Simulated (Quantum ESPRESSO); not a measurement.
# A self-consistent single point of LiPd7 (Fm-3m, 8 atoms in the cell) with Quantum ESPRESSO

Level of theory: PBEsol, GBRV 1.5 ultrasoft (PBESOL) pseudopotentials (plane waves; Quantum ESPRESSO 7.5).

This input was run:

```fortran
&control
    calculation = 'scf'
    prefix = 'scf'
    outdir = './work'
    pseudo_dir = './'
    tprnfor = .true.
    tstress = .true.
/
&system
    ibrav = 0
    nat = 8
    ntyp = 2
    ecutwfc = 40
    ecutrho = 320
    occupations = 'smearing'
    smearing = 'fd'
    degauss = 0.0099958
    nspin = 2
    starting_magnetization(2) = 0.062
/
&electrons
    conv_thr = 1e-10
    mixing_beta = 0.3
/
ATOMIC_SPECIES
Li     6.9400  li_pbesol_v1.4.uspp.F.UPF
Pd   106.4200  pd_pbesol_v1.4.uspp.F.UPF
CELL_PARAMETERS angstrom
   0.0000000000     3.8857200000     3.8857200000
   3.8857200000     0.0000000000     3.8857200000
   3.8857200000     3.8857200000     0.0000000000
ATOMIC_POSITIONS crystal
Li    0.0000000000    0.0000000000    0.0000000000
Pd    0.5000000000    0.5000000000    0.5000000000
Pd    0.0000000000    0.0000000000    0.5000000000
Pd    0.5000000000    0.5000000000    0.0000000000
Pd    0.5000000000    0.0000000000    0.0000000000
Pd    0.0000000000    0.5000000000    0.5000000000
Pd    0.0000000000    0.5000000000    0.0000000000
Pd    0.5000000000    0.0000000000    0.5000000000
K_POINTS automatic
5 5 5  0 0 0
```

Log, with long lists cut:

```
     Message from routine setup:
     using ibrav=0 with symmetry is DISCOURAGED, use correct ibrav instead
     G-vector sticks info
     --------------------
     sticks:   dense  smooth     PW     G-vecs:    dense   smooth      PW
     Sum        2383    1189    349                76753    26933    4279

     bravais-lattice index     =            0
     lattice parameter (alat)  =      10.3845  a.u.
     unit-cell volume          =     791.8467 (a.u.)^3
     number of atoms/cell      =            8
     number of atomic types    =            2
     number of electrons       =       115.00
     number of Kohn-Sham states=           70
     kinetic-energy cutoff     =      40.0000  Ry
     charge density cutoff     =     320.0000  Ry
     scf convergence threshold =      1.0E-10
     mixing beta               =       0.3000
     number of iterations used =            8  plain     mixing
     Exchange-correlation= SLA  PW   PSX  PSC
                           (   1   4  10   8   0   0   0)

     crystal axes: (cart. coord. in units of alat)
               a(1) = (   0.000000   0.707107   0.707107 )
               a(2) = (   0.707107   0.000000   0.707107 )
               a(3) = (   0.707107   0.707107   0.000000 )

     reciprocal axes: (cart. coord. in units 2 pi/alat)
               b(1) = ( -0.707107  0.707107  0.707107 )
               b(2) = (  0.707107 -0.707107  0.707107 )
               b(3) = (  0.707107  0.707107 -0.707107 )

     ./li_pbesol_v1.4.uspp.F.UPF
     Pseudo is Ultrasoft, Zval =  3.0
     Using radial grid of  751 points,  5 beta functions with:
     Q(r) pseudized with 10 coefficients,  rinner =    1.150   1.150   1.150

     ./pd_pbesol_v1.4.uspp.F.UPF
     Pseudo is Ultrasoft + core correction, Zval = 16.0
     Using radial grid of  887 points,  6 beta functions with:
     Q(r) pseudized with  8 coefficients,  rinner =    1.130   1.130   1.130
   [... lines left out ...]
         2        Pd     tau(   2) = (   0.7071068   0.7071068   0.7071068  )
         3        Pd     tau(   3) = (   0.3535534   0.3535534   0.0000000  )
         4        Pd     tau(   4) = (   0.3535534   0.3535534   0.7071068  )
         5        Pd     tau(   5) = (   0.0000000   0.3535534   0.3535534  )
         6        Pd     tau(   6) = (   0.7071068   0.3535534   0.3535534  )
         7        Pd     tau(   7) = (   0.3535534   0.0000000   0.3535534  )
         8        Pd     tau(   8) = (   0.3535534   0.7071068   0.3535534  )

     number of k points=    10  Fermi-Dirac smearing, width (Ry)=  0.0100
                       cart. coord. in units 2pi/alat
        k(    1) = (   0.0000000   0.0000000   0.0000000), wk =   0.0080000
        k(    2) = (   0.1414214   0.1414214  -0.1414214), wk =   0.0640000
        k(    3) = (   0.2828427   0.2828427  -0.2828427), wk =   0.0640000
   [... 7 lines left out ...]

     Dense  grid:    76753 G-vectors     FFT dimensions: (  60,  60,  60)

     Smooth grid:    26933 G-vectors     FFT dimensions: (  45,  45,  45)

     Initial potential from superposition of free atoms

     starting charge     111.0491, renormalised to     115.0000

     negative rho (up, down):  2.853E-01 2.520E-01
     Self-consistent Calculation

     iteration #  1     ecut=    40.00 Ry     beta= 0.30
     Davidson diagonalization with overlap
     ethr =  1.00E-02,  avg # of iterations =  2.6

     negative rho (up, down):  2.803E-01 2.553E-01

     total energy              =   -1402.95652065 Ry
     estimated scf accuracy    <      12.99698944 Ry

     total magnetization       =     2.99 Bohr mag/cell
     absolute magnetization    =     3.16 Bohr mag/cell

     iteration #  2     ecut=    40.00 Ry     beta= 0.30
     Davidson diagonalization with overlap
     ethr =  1.00E-02,  avg # of iterations =  2.0

     negative rho (up, down):  2.783E-01 2.593E-01

     total energy              =   -1404.70641731 Ry
     estimated scf accuracy    <       0.85022289 Ry

     total magnetization       =     2.32 Bohr mag/cell
     absolute magnetization    =     2.52 Bohr mag/cell

     iteration #  3     ecut=    40.00 Ry     beta= 0.30
     Davidson diagonalization with overlap
     ethr =  7.39E-04,  avg # of iterations =  2.6

   [... lines left out ...]
     ethr =  1.27E-12,  avg # of iterations =  2.0

     negative rho (up, down):  2.713E-01 2.713E-01

     total energy              =   -1404.96209479 Ry
     estimated scf accuracy    <          3.3E-10 Ry

     total magnetization       =    -0.00 Bohr mag/cell
     absolute magnetization    =     0.00 Bohr mag/cell

     iteration # 17     ecut=    40.00 Ry     beta= 0.30
     Davidson diagonalization with overlap
     ethr =  2.86E-13,  avg # of iterations =  2.0

     negative rho (up, down):  2.713E-01 2.713E-01

     Magnetic moment per site  (integrated on atomic sphere of radius R)
     atom   1 (R=0.206)  charge=  2.6265  magn= -0.0000
     atom   2 (R=0.206)  charge= 14.4358  magn= -0.0000
     atom   3 (R=0.206)  charge= 14.4353  magn=  0.0000
     atom   4 (R=0.206)  charge= 14.4353  magn=  0.0000
     atom   5 (R=0.206)  charge= 14.4353  magn=  0.0000
     atom   6 (R=0.206)  charge= 14.4353  magn=  0.0000
     atom   7 (R=0.206)  charge= 14.4353  magn=  0.0000
     atom   8 (R=0.206)  charge= 14.4353  magn=  0.0000
     End of self-consistent calculation

 ------ SPIN UP ------------

          k = 0.0000 0.0000 0.0000 (  3383 PWs)   bands (ev):

   -33.6430 -33.6430 -33.6430 -33.5603 -33.4068 -33.4068 -33.4068 -33.3142
   -33.3142 -33.3142 -33.2658 -33.2658 -33.2658 -33.1995 -33.1995 -33.1424
   -33.1424 -33.1424 -33.1145 -33.1145 -33.1145 -27.7196   9.5258  11.0115
    11.1492  11.1492  11.1492  11.5209  11.5209  11.8190  12.0702  12.0702
    12.0702  13.5361  13.5361  13.5361  13.6140  13.6140  13.6140  14.4237
    14.4237  14.9017  14.9017  14.9017  15.7354  15.7354  16.4001  16.4001
    16.5030  16.5095  16.5095  16.5095  16.5525  16.5525  16.5525  16.8203
    16.8203  16.8203  17.3420  17.3420  17.3420  17.4226  19.6570  19.6570
    19.6570  23.2224  23.2224  23.2224  24.5846  26.5046

          k = 0.1414 0.1414-0.1414 (  3392 PWs)   bands (ev):

   -33.6310 -33.6310 -33.6151 -33.5380 -33.4178 -33.3880 -33.3880 -33.3253
   -33.3115 -33.3115 -33.2743 -33.2743 -33.2603 -33.2115 -33.2115 -33.1726
   -33.1469 -33.1469 -33.1241 -33.1241 -33.1202 -27.7192   9.8644  11.1893
    11.3181  11.3559  11.3559  11.7110  11.7110  11.9834  12.1011  12.2782
    12.2782  13.3848  13.5457  13.5457  13.6658  13.6658  13.8429  14.3568
    14.4299  14.4299  14.8874  14.8874  15.2819  15.2819  15.5167  15.7001
    15.7001  16.0353  16.0353  16.0888  16.1914  16.1914  16.2152  16.5254
    16.5369  16.5369  16.7155  18.3540  18.4780  18.4780  19.8914  19.9083
    19.9083  23.4811  23.4811  24.3034  25.5304  27.2152

   [... 8 blocks of this kind left out ...]

 ------ SPIN DOWN ----------

          k = 0.0000 0.0000 0.0000 (  3383 PWs)   bands (ev):

   -33.6430 -33.6430 -33.6430 -33.5603 -33.4068 -33.4068 -33.4068 -33.3142
   -33.3142 -33.3142 -33.2658 -33.2658 -33.2658 -33.1995 -33.1995 -33.1424
   -33.1424 -33.1424 -33.1145 -33.1145 -33.1145 -27.7196   9.5258  11.0115
    11.1492  11.1492  11.1492  11.5210  11.5210  11.8190  12.0702  12.0702
    12.0702  13.5361  13.5361  13.5361  13.6140  13.6140  13.6140  14.4237
    14.4237  14.9017  14.9017  14.9017  15.7354  15.7354  16.4001  16.4001
   [... lines left out ...]

   [... 8 blocks of this kind left out ...]

     the Fermi energy is    16.5017 ev

!    total energy              =   -1404.96209479 Ry
     estimated scf accuracy    <          6.0E-11 Ry
     smearing contrib. (-TS)   =      -0.03941968 Ry
     internal energy E=F+TS    =   -1404.92267512 Ry

     The total energy is F=E-TS. E is the sum of the following terms:
     one-electron contribution =    -399.49468302 Ry
     hartree contribution      =     287.59291915 Ry
     xc contribution           =    -221.25555843 Ry
     ewald contribution        =   -1071.76535282 Ry

     total magnetization       =     0.00 Bohr mag/cell
     absolute magnetization    =     0.00 Bohr mag/cell

     convergence has been achieved in  17 iterations

     negative rho (up, down):  2.713E-01 2.713E-01

     Forces acting on atoms (cartesian axes, Ry/au):

     atom    1 type  1   force =     0.00000000   -0.00000000    0.00000000
   [... zero for the other atoms too ...]

     Total force =     0.000000     Total SCF correction =     0.000000

     negative rho (up, down):  2.713E-01 2.713E-01
          total   stress  (Ry/bohr**3)                   (kbar)     P=      -39.10
  -0.00026579  -0.00000000  -0.00000000          -39.10       -0.00       -0.00
  -0.00000000  -0.00026579  -0.00000000           -0.00      -39.10       -0.00
  -0.00000000  -0.00000000  -0.00026579           -0.00       -0.00      -39.10

   JOB DONE.
```

The run converged in 17 iterations.

The starting cell comes from a database of computed structures (which also holds hypothetical and non-ambient phases and stackings), without a prior relaxation at this level. The starting moments vanished: the run ended non-magnetic. With a pressure of about -4 GPa the cell is away from its equilibrium volume at this level.

Cost on one core of a shared machine: roughly 3 min.
